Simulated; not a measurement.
Structures of equal composition on the (111) surface of diamond (C plane on top): (√3x√3)R30° Sn adatom at H3; (√3x√3)R30° Sn adatom at T4. The slabs share one bottom face, and each structure is named by its start. These are constructed structures in small cells; real faces may alloy, dewet or reconstruct in larger ones, and not all known structures of the face are among them. Slabs of about 9 Å, Fermi-Dirac smearing of 0.025 eV. Bottom of the slabs: H caps. Relaxed from the named starts with such symmetry as they have, on meshes of like density; energies extrapolated to zero smearing; spin only where a row says so; no spin-orbit coupling, no U. Brackets mark spin-polarised runs, whose order is one that fits the cell. Where a second, spin-polarised start was run, the lower counts.

Computed with PBE (plane waves to 420 eV, PAW).

Q: Rank these by energy per 1x1 cell (lowest first), as PBE gives it.

A: (√3x√3)R30° Sn adatom at T4 (0.000 eV [spin, 0.2 μB a cell], no gap on the mesh), (√3x√3)R30° Sn adatom at H3 (0.071 eV [spin, 0.2 μB a cell], no gap on the mesh)
